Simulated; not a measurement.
Start from PtS$_{2}$ in the CdI2 type structure (space group P-3m1, No. 164; a = 3.552 Å, c = 5.128 Å; layered, stacked along the Cartesian z axis).

Structures relaxed with Kohn–Sham DFT with the r2SCAN+rVV10 functional, run with PAW and 500 eV plane waves, no SOC.

Base:

Simulated powder pattern, Cu Kα1, λ = 1.54056 Å (kinematic, ideal powder, no thermal factors, no anomalous dispersion; the 8 strongest lines at most, above 2 %, up to 2θ = 90°):

| 2θ (°) | I/Imax (%) | hkl |
|---|---|---|
| 17.28 | 84 | (001) |
| 29.00 | 48 | (100) |
| 33.95 | 100 | (011) |
| 46.04 | 55 | (012) |
| 51.40 | 26 | (110) |
| 54.64 | 26 | (111) |
| 62.06 | 19 | (103) |
| 63.04 | 17 | (201) |

After one change:

Simulated powder pattern, Cu Kα1, λ = 1.54056 Å (kinematic, ideal powder, no thermal factors, no anomalous dispersion; the 8 strongest lines at most, above 2 %, up to 2θ = 90°):

```csv
2θ (°),I/Imax (%)
20.94,49
29.32,52
36.31,100
51.99,27
52.58,41
56.65,22
65.06,19
87.86,17
```

**Question.** Name the change that was made.
A) pressure 4.5 GPa
B) pressure 15 GPa
C) pressure 22.5 GPa
D) pressure 2.1 GPa

**Answer.** B, pressure 15 GPa. Its volume per atom is 15.11 Å³ against 18.68 Å³, and its space group is P-3m1 (No. 164).

The mesh was chosen for an insulator and is coarse for the gapless case. From pressure 22.5 GPa on, the axis ratios lie over 15 % from the base's, so the cell there is far from its starting form. Load acts through the strain it causes; cell and atoms are relaxed under it. Stability against distortions was not tested. No other phases were tried under pressure. The final runs are not spin-polarised.
